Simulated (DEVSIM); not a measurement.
System: InP n-i-p diode, at 400 K.

| layer (left to right) | material | thickness (μm) | Nd (cm⁻³) | Na (cm⁻³) | τn (s) | τp (s) |
|---|---|---|---|---|---|---|
| 1 | InP | 0.130 | 1e17 | - | 8.9e-10 | 8.9e-10 |
| 2 | InP | 5.00 | - | 4.3e12 | 8.9e-10 | 8.9e-10 |
| 3 | InP | 0.210 | - | 1e18 | 8.9e-10 | 8.9e-10 |

Left contact: ohmic. Right contact: ohmic. Voltage is applied to the left contact. Recombination: SRH at mid-gap. Mobility is constant in doping.

This is a model device: material constants are rounded textbook-type values typed into the input, and sizes, dopings and lifetimes were drawn at random. Values at 300 K; Nc and Nv go as T^1.5, mobilities as T to minus their exponent, the gap by Varshni's rule with the affinity fixed.

```
parameter              InP
----------------  --------
gap (eV)             1.344
affinity (eV)         4.38
permittivity          12.5
Nc (cm⁻³)           5.7e17
Nv (cm⁻³)           1.1e19
μn (cm²/Vs)           5200
μp (cm²/Vs)            170
T exponent of μn         2
T exponent of μp         2
Varshni α (eV/K)  0.000363
Varshni β (K)          162
```

DEVSIM, 1D drift-diffusion, Boltzmann statistics, complete ionisation; no tunnelling, impact ionisation, image-force lowering or self-heating.

### Question
Tabulate band edges, carrier densities and field at 20.0 V on the left contact.

### Answer
Energies count from the Fermi level of the right contact; mesh points crowd at the junctions.

```
x (μm)   Ec (eV)  Ev (eV)  n (cm⁻³)  p (cm⁻³)  field (V/cm)
-------  -------  -------  --------  --------  ------------
0.000    -19.925  -21.237    1.0e17      4500            44
0.02098  -19.925  -21.236    1.0e17      3600            92
0.05560  -19.924  -21.235    9.6e16      2100           800
0.09417  -19.911  -21.222    6.6e16       860          8600
0.1282   -19.835  -21.147    7.4e15       550         41000
0.1502   -19.742  -21.054    5.0e14      2500         42000
0.1978   -19.542  -20.853    1.5e12    320000         42000
0.3389   -18.947  -20.259     4.4e7     3.6e7         42000
0.5693   -17.977  -19.289     4.2e7     1.0e8         42000
1.065    -15.890  -17.202     3.7e7     2.5e8         42000
2.014    -11.905  -13.216     2.9e7     5.4e8         42000
3.885     -4.056   -5.368     1.1e7     1.1e9         42000
4.516     -1.415   -2.726   4700000     1.3e9         42000
4.846     -0.033   -1.345   1600000     1.4e9         42000
5.032      0.748   -0.564     11000    1.3e12         42000
5.093      1.001   -0.310     < 1e2    2.1e15         42000
5.125      1.143   -0.168     < 1e2    1.3e17         55000
5.144      1.212   -0.100     < 1e2    9.3e17          4800
5.196      1.214   -0.098       140    1.0e18           ≈ 0
5.258      1.214   -0.098       270    1.0e18           ≈ 0
5.307      1.214   -0.098       380    1.0e18           ≈ 0
5.340      1.214   -0.098       450    1.0e18           ≈ 0
```
